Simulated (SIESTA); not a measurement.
A self-consistent single point of WSi2 (I4mm, 3 atoms in the cell) with SIESTA.

Level of theory: GGA PBE, numerical atomic orbitals DZP, PseudoDojo PBE standard norm-conserving potentials (rewritten from UPF to PSML) (SIESTA).

```
WSi2
1.0
   -1.60018     1.60018     3.90326
    1.60018    -1.60018     3.90326
    1.60018     1.60018    -3.90326
Si W
2 1
Direct
  0.67141   0.67141   0.00000
  0.33500   0.33500   0.00000
  0.00000   0.00000   0.00000
```

Reference input (self-consistent single point, DFT, GGA PBE, numerical atomic orbitals DZP, PseudoDojo PBE standard norm-conserving potentials (rewritten from UPF to PSML)): XC.functional = GGA; XC.authors = PBE; potentials = PseudoDojo PBE standard; PAO.BasisSize = DZP; PAO.EnergyShift = 0.01 Ry; MeshCutoff = 300 Ry; kgrid.MonkhorstPack = 7 7 7; OccupationFunction = MP; OccupationMPOrder = 0; ElectronicTemperature = 100 meV; MaxSCFIterations = 150; SCF.Mixer.Method = Pulay. This run's input differs from it in these lines:

```diff
@@ -29,5 +29,5 @@
 %block kgrid.MonkhorstPack
-    7   0   0  0.0
-    0   7   0  0.0
-    0   0   7  0.0
+   19   0   0  0.0
+    0  19   0  0.0
+    0   0  19  0.0
 %endblock kgrid.MonkhorstPack
@@ -35,3 +35,3 @@
 OccupationMPOrder            0
-ElectronicTemperature        100.0 meV
+ElectronicTemperature        300.0 meV
```

The program printed (abridged):

```
        iscf     Eharris(eV)        E_KS(eV)     FreeEng(eV)     dDmax    Ef(eV) dHmax(eV)
   scf:    1    -2268.162469    -2290.662179    -2290.696002  1.766806 -3.099742 10.850034
   scf:    2    -2295.467066    -2294.106423    -2294.120222  0.215809 -3.724566  1.946247
   scf:    3    -2294.213188    -2294.171334    -2294.184393  0.037820 -3.827822  0.709284
   scf:    4    -2294.206958    -2294.191682    -2294.205106  0.063994 -3.881335  0.199400
   scf:    5    -2294.193426    -2294.192884    -2294.206391  0.021593 -3.913326  0.087344
   scf:    6    -2294.192703    -2294.192968    -2294.206584  0.002425 -3.903112  0.038900
   scf:    7    -2294.193069    -2294.193026    -2294.206624  0.000516 -3.905498  0.013036
   scf:    8    -2294.193041    -2294.193034    -2294.206629  0.000238 -3.906868  0.001700
   scf:    9    -2294.193039    -2294.193037    -2294.206629  0.000043 -3.907020  0.000180
SCF Convergence by DM+H criterion
max |DM_out - DM_in|         :     0.0000430227
max |H_out - H_in|      (eV) :     0.0001797338
SCF cycle converged after 9 iterations

Using DM_out to compute the final energy and forces

siesta: E_KS(eV) =            -2294.1930

siesta: E_KS - E_eggbox =     -2294.1930

siesta: Atomic forces (eV/Ang):
     1    0.000760    0.000760   -0.556895
     2   -0.000654   -0.000654    0.162032
     3   -0.000001   -0.000001    0.396085
   Tot    0.000105    0.000105    0.001222
   Max    0.556895
   Res    0.234111    sqrt( Sum f_i^2 / 3N )
   Max    0.556895    constrained

Stress tensor Voigt[x,y,z,yz,xz,xy] (kbar):      -74.15      -74.15      -90.45        0.19        0.19        0.02
(Free)E + p*V (eV/cell)    -2292.2208
Target enthalpy (eV/cell)    -2294.2066

   [... lines left out ...]
siesta: FreeEng =     -2294.206629
   [... lines left out ...]
siesta:    -0.046283    0.000011    0.000116
siesta:     0.000011   -0.046283    0.000116
siesta:     0.000116    0.000116   -0.056455

siesta: Cell volume =         39.978575 Ang**3

siesta: Pressure (static):
siesta:                Solid            Molecule  Units
siesta:           0.00054101          0.00076788  Ry/Bohr**3
siesta:           0.04967333          0.07050390  eV/Ang**3
siesta:          79.58544777        112.95969695  kBar
```

The run converged in 9 iterations. Against the reference run the free energy falls by 1.7 meV/atom, the pressure stays near 7.96 GPa while the zz stress (positive for compression) goes from 8.62 to 9.05 GPa and the largest force goes from 0.600 to 0.557 eV/Å.

The starting cell has typed, rounded lattice constants, without a prior relaxation at this level. Its lattice was rescaled by up to half a per cent. One atom was moved a little off its site on purpose. Spin polarisation is off. Values carry the incompleteness of an atom-centred basis. With a pressure of about 8 GPa the cell is away from its equilibrium volume at this level.

Cost on one core of a shared machine: roughly 5 min.
